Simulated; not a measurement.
Take a 12-atom supercell of NiSi$_{2}$ (space group Fm-3m, No. 225; a = 5.3898 Å; non-magnetic) at its relaxed geometry as the base.

All numbers come from Kohn–Sham DFT with the PBEsol functional, run with PAW and 420 eV plane waves, no spin-orbit coupling, earlier PAW set.

One thing is altered: a neutral H interstitial (started 2.11 Å from the nearest host atom), atoms relaxed at fixed cell, starting from a slightly rattled geometry.

Task: Predict the new largest displacement of a host atom from its site in the perfect cell.

Result: The largest displacement of a host atom from its site in the perfect cell comes out as 0.04 Å.

The magnetic state is the one reached from the starting moments; the real material's order can differ, and small cells can't hold many antiferromagnetic ones. The cell is small, so the values are those of an ordered compound at a high defect concentration; dilute-limit values will differ. Seeded moments were not kept for H interstitial (started 2.11 Å from the nearest host atom) and the base. Spin-polarised in the final run: H interstitial (started 2.11 Å from the nearest host atom); the other runs are not. The defect cell is spin-polarised and ends with 0.0 μB.
